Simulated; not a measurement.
## Rb2LiRhF6, element substitutions

Take Rb2LiRhF6 (space group Fm-3m, No. 225; a cell from a computed database, its experimental status unchecked) as the base.

Space group Fm-3m (No. 225); a = 8.202 Å, b = 8.202 Å, c = 8.202 Å, α = 90.00°, β = 90.00°, γ = 90.00°

```csv
atom,site,symmetry,x,y,z
Rb,8c,-43m,0.2500,0.2500,0.2500
Li,4b,m-3m,0.5000,0.5000,0.5000
Rh,4a,m-3m,0.0000,0.0000,0.0000
F,24e,4m.m,0.0000,0.0000,0.2426
```
(The calculation used a cell of 10 atoms; values per cell refer to that cell.)

Each row replaces one element on all its sites; cell and atoms are relaxed.

The values are results of an electronic-structure code, PBEsol, PAW, cutoff 420 eV, spin-orbit coupling left out, not measurements.

```csv
case,largest site moment,lattice parameter a,band gap
base,0.00 μB,15.499 bohr,1.86 eV
Rb → Y,[?],15.073 bohr,zero
Li → B,[?],15.255 bohr,0.91 eV
Rb → H,[?],14.657 bohr,zero
```

What belongs in the blanks?


- Rb → Y, largest site moment: 1.45 μB
- Li → B, largest site moment: 1.60 μB
- Rb → H, largest site moment: 0.71 μB

The magnetic state is the one reached from the starting moments; the real material's order can differ, and small cells can't hold many antiferromagnetic ones. No phonon test of stability was made. As relaxed here, LiY2RhF6 and Rb2RhBF6 are hypothetical phases, not in the database extracts checked. Starting moments died away, wholly or in part, for Rb → H; another magnetic solution may exist. No Hubbard U is applied, and correlation can decide whether such a compound is a metal.
